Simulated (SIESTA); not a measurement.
## Relaxation of the atoms of Y (P6_3/mmc, 4 atoms in the cell) at several settings

```
CELL_PARAMETERS angstrom
      3.66685     0.00000     0.00000
     -1.83343     3.17558     0.00000
      0.00000     0.00000    11.79811
ATOMIC_POSITIONS crystal
  Y  0.00000 0.00000 0.00000
  Y  0.00000 0.00000 0.50000
  Y  0.33333 0.66667 0.25000
  Y  0.66667 0.33333 0.75000
```

Base: GGA PBE, numerical atomic orbitals DZP, PseudoDojo PBE standard norm-conserving potentials (rewritten from UPF to PSML) run with SIESTA 5.4.2. Its settings: XC.functional = GGA; XC.authors = PBE; potentials = PseudoDojo PBE standard; PAO.BasisSize = DZP; PAO.EnergyShift = 0.01 Ry; MeshCutoff = 400 Ry; kgrid.MonkhorstPack = 10 10 3; OccupationFunction = FD; ElectronicTemperature = 100 meV; MaxSCFIterations = 150; SCF.Mixer.Method = Pulay; SCF.Mixer.Weight = 0.25; SCF.Mixer.History = 6; SCF.DM.Tolerance = 1.0E-05. Starting volume 34.35 Å³ per atom.

Each line gives the change from the base single point and the result:

- atoms moved at random; MD.TypeOfRun: default → CG; MD.Steps: default → 40; MD.MaxForceTol: default → 0.03 eV/Ang: pressure -2.98 GPa; largest force (vector length) 0.026 eV/Å; relaxation steps 5; free energy against the base single point 0.1 meV/atom.
- atoms moved at random; MD.TypeOfRun: default → CG; MD.Steps: default → 40; MD.MaxForceTol: default → 0.1 eV/Ang: pressure -2.97 GPa; largest force (vector length) 0.079 eV/Å; relaxation steps 2; free energy against the base single point 0.5 meV/atom.

The starting cell was generated: these elements placed on a structure prototype, without a prior relaxation; it need not be a known phase or ordering of this composition. Its lattice was rescaled by a random factor within 2.5 % of one. Values carry the incompleteness of an atom-centred basis.

Left out of this page: 1 run of the series outside the window shown, repeating another row's setting, or not comparable.
